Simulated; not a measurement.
Structure of molten Al₄₈O₇₂ (periodic cell): The frame is taken from the liquid, at a set temperature of 3000 K (mean kinetic temperature of the stretch 2820 K), run with the CHGNet potential and a short-range wall. O atoms were pushed apart under 1.9 Å during the dynamics, to hinder bonds among them. The volume is set by the preparation, not predicted. It is a model cell: composition and starting density were chosen by hand, and all elements were melted together. The stretch lasted under a few ps.

```
CELL_PARAMETERS angstrom
     10.69780     0.00000     0.00000
      0.00000    10.69780     0.00000
      0.00000     0.00000    10.69780
ATOMIC_POSITIONS crystal
  Al 0.73276 0.82139 0.01306
  Al 0.13770 0.30871 0.47885
  Al 0.79095 0.92151 0.79210
  Al 0.54873 0.50007 0.71939
  Al 0.49337 0.81333 0.55243
  Al 0.76863 0.36569 0.81764
  Al 0.90905 0.63519 0.08291
  Al 0.23068 0.70035 0.51292
  Al 0.34229 0.35298 0.26841
  Al 0.05196 0.45907 0.64224
  Al 0.28708 0.18331 0.03799
  Al 0.96951 0.63108 0.49970
  Al 0.47821 0.58258 0.33659
  Al 0.30497 0.39081 0.78629
  Al 0.03802 0.01733 0.94396
  Al 0.43166 0.08958 0.72833
  Al 0.82174 0.02895 0.13794
  Al 0.08863 0.00134 0.45238
  Al 0.93168 0.13493 0.68400
  Al 0.58042 0.22429 0.94550
  Al 0.12981 0.91831 0.18540
  Al 0.78020 0.54808 0.35521
  Al 0.75358 0.99219 0.47293
  Al 0.16768 0.17449 0.74948
  Al 0.40535 0.88153 0.32288
  Al 0.70864 0.70219 0.59208
  Al 0.15133 0.68761 0.94299
  Al 0.26446 0.65000 0.71392
  Al 0.46457 0.73789 0.06555
  Al 0.38326 0.09879 0.42071
  Al 0.29301 0.52086 0.03755
  Al 0.01863 0.82391 0.68443
  Al 0.91733 0.84657 0.34394
  Al 0.05915 0.14019 0.26305
  Al 0.71135 0.42681 0.58565
  Al 0.66312 0.17656 0.66490
  Al 0.78518 0.22929 0.37584
  Al 0.59289 0.52356 0.00428
  Al 0.99616 0.30251 0.92796
  Al 0.53323 0.13029 0.15062
  Al 0.05861 0.45616 0.18752
  Al 0.19159 0.70141 0.24767
  Al 0.80431 0.30958 0.11602
  Al 0.27446 0.87670 0.89262
  Al 0.56249 0.77360 0.82704
  Al 0.68101 0.79667 0.26200
  Al 0.84806 0.62596 0.82897
  Al 0.45422 0.30177 0.49960
  O  0.86597 0.93473 0.02232
  O  0.43447 0.03982 0.26873
  O  0.64632 0.11138 0.51288
  O  0.78880 0.29380 0.66393
  O  0.47861 0.21199 0.37288
  O  0.98446 0.15483 0.82705
  O  0.55316 0.63409 0.62261
  O  0.01030 0.46042 0.48215
  O  0.51853 0.88544 0.70757
  O  0.23995 0.20654 0.21256
  O  0.57821 0.13351 0.80692
  O  0.95488 0.35579 0.08822
  O  0.61404 0.68058 0.04638
  O  0.49254 0.29701 0.14316
  O  0.27354 0.73103 0.08164
  O  0.06542 0.28242 0.34019
  O  0.77060 0.56559 0.98298
  O  0.42378 0.57092 0.11719
  O  0.99379 0.67354 0.89865
  O  0.76554 0.57156 0.51782
  O  0.29482 0.33944 0.44332
  O  0.97979 0.00794 0.33094
  O  0.34568 0.76887 0.59905
  O  0.62821 0.60362 0.29731
  O  0.51737 0.80467 0.21530
  O  0.02508 0.79180 0.18680
  O  0.21921 0.46666 0.24007
  O  0.12442 0.71074 0.38970
  O  0.07995 0.05271 0.59851
  O  0.49438 0.57104 0.85995
  O  0.45164 0.43330 0.36717
  O  0.63002 0.79997 0.42618
  O  0.93631 0.67410 0.65506
  O  0.42799 0.14083 0.58404
  O  0.13880 0.33163 0.69187
  O  0.41371 0.94098 0.50046
  O  0.73815 0.74259 0.79946
  O  0.17788 0.03555 0.32785
  O  0.02313 0.06570 0.09630
  O  0.80299 0.86354 0.60580
  O  0.29747 0.02218 0.77597
  O  0.66840 0.91136 0.90373
  O  0.29273 0.35860 0.96720
  O  0.98445 0.93937 0.79354
  O  0.64415 0.02178 0.08211
  O  0.19256 0.76830 0.80524
  O  0.06666 0.57113 0.07165
  O  0.86130 0.18597 0.21808
  O  0.24796 0.54504 0.85988
  O  0.66617 0.38373 0.09650
  O  0.31610 0.24085 0.75624
  O  0.26546 0.84752 0.24489
  O  0.43283 0.12158 0.00128
  O  0.77758 0.95274 0.28579
  O  0.59522 0.35896 0.87241
  O  0.80493 0.75348 0.13897
  O  0.44209 0.86129 0.94946
  O  0.34606 0.47702 0.65659
  O  0.85528 0.71435 0.35060
  O  0.79499 0.03921 0.69173
  O  0.16118 0.59818 0.60864
  O  0.06028 0.85089 0.52087
  O  0.13399 0.20251 0.96506
  O  0.93455 0.40257 0.80642
  O  0.33286 0.66703 0.38468
  O  0.54212 0.39824 0.59335
  O  0.79808 0.23800 0.94588
  O  0.92462 0.53097 0.26148
  O  0.16194 0.90995 0.98809
  O  0.75683 0.37259 0.39327
  O  0.89598 0.12649 0.48251
  O  0.71293 0.51469 0.73741
```

Level of theory: PBE, scalar-relativistic without spin-orbit coupling (plane waves to 420 eV, PAW). Sampling: the zone centre alone; Fermi-Dirac width 0.1 eV; no spin polarisation.

**Question.** What static pressure (without the ions' kinetic part) does the frame have on this sampling and cutoff?

**Answer.** 6.83 GPa

**Question.** Which atoms bear the largest forces, and how large is the r.m.s. force component?

**Answer.** Al44 (8.49 eV/Å along [0.81, 0.49, -0.32]), Al33 (7.31 eV/Å along [0.63, 0.63, -0.45]), O77 (7.06 eV/Å along [0.13, 0.72, 0.68]), Al8 (6.98 eV/Å along [0.15, 0.24, -0.96]), O108 (6.96 eV/Å along [-0.15, 0.99, 0.05]), Al28 (6.86 eV/Å along [0.78, -0.39, 0.49]), Al19 (6.67 eV/Å along [-0.31, -0.43, -0.85]), Al37 (6.58 eV/Å along [0.44, -0.89, 0.14]). The r.m.s. component is 2.12 eV/Å.
